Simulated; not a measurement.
Consider TiC in the rock salt structure (space group Fm-3m, No. 225; a = 4.333 Å; relaxed with 0.1 eV smearing). Axes: x, y, z lie along the cube axes.

(Cell as relaxed with PBE.)

Levels (PAW): PBE (420 eV, spin-orbit coupling left out); PBEsol (420 eV, no spin-orbit coupling).

Each level relaxes its own structure.

| base | PBE | PBEsol |
|---|---|---|
| volume per atom | 10.17 Å³ | 9.89 Å³ |
| lattice parameter a | 4.333 Å | 4.293 Å |
| band gap | zero | zero |

Modification: uniaxial strain ε_zz = +5.53 %, all other strain components held at zero, atoms relaxed at fixed cell.

| quantity | PBE | PBEsol |
|---|---|---|
| stress (xx, yy, zz, yz, xz, xy; compression positive) | (-6.0, -6.0, -20.6, 0.0, 0.0, 0.0) GPa | (-6.1, -6.1, -22.6, 0.0, 0.0, 0.0) GPa |
| energy relative to the base (free energy F) | +40 meV/atom | +43 meV/atom |
| shortest interatomic distance | 2.167 Å | 2.147 Å |
| band gap | zero | zero |

PBE's energy relative to the base lies 2.6 meV/atom below PBEsol's; PBE's shortest interatomic distance lies 0.020 Å above PBEsol's (0.9 %); the two agree on the band gap. Neither level is exact; PBEsol is the comparison here, not a measurement.

No phonon test of stability was made. The base started in Pnma and relaxed to Fm-3m at this level. All final runs are without spin polarisation.
